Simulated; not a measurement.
**Worked sum: formation energy of LiC24 (P31m) from the elements**

We look at the formation energy of LiC24 (P31m) from the elements. Reaction: Li (bcc) + 24 C (graphite) → LiC24 (P31m). A negative value means that the right-hand side lies lower. The value is per atom of the solid.

LiC24 (P31m), 25 atoms in the cell; this is a structure built by hand that this text hasn't matched to a measured one. Conventional cell: a = b = 4.2780 Å, c = 13.8429 Å, α = β = 90.00°, γ = 120.00°.

Setting: static, neutral cells (PAW) whose structures rest at the PBE+D3(BJ) level. The program runs with its PAW set soft_1. Other levels take these structures. The lattices are those relaxed with PBE+D3(BJ), so at other levels the solids can be strained. Larger cells are relaxed from a start prepared with the learned potential CHGNet, on a coarser mesh till forces fall under 0.03 eV/Å, which some starts already meet. A dispersion term (D3(BJ), or D4 for r2SCAN) was computed beside these levels and is taken off wherever the name lacks it. Space groups of crystals are read within 0.01 Å.

Total energies of the cells in eV, at zero smearing width. They compare only within one column; the weights balance every element.

```csv
cell,atoms,weight,PBE
LiC24 (P31m),25,+1,-6227.16003
Li (bcc),1,−1,-204.67839
C (graphite),4,−6,-1003.71747
```

PBE: (-6227.16003) − (-204.67839) − 6 × (-1003.71747) = -0.177 eV; dividing by 25 atoms gives -0.01 eV/atom.

What follows from the PBE value: A formula unit of LiC24 has 25 atoms, so its formation energy is the sum before the division, -0.177 eV. This is PBE without dispersion, which matters for the binding between graphite's layers: with the D3(BJ) term added on the same structures, the formation energy turns positive. The negative sign is therefore no proof that the compound is stable.
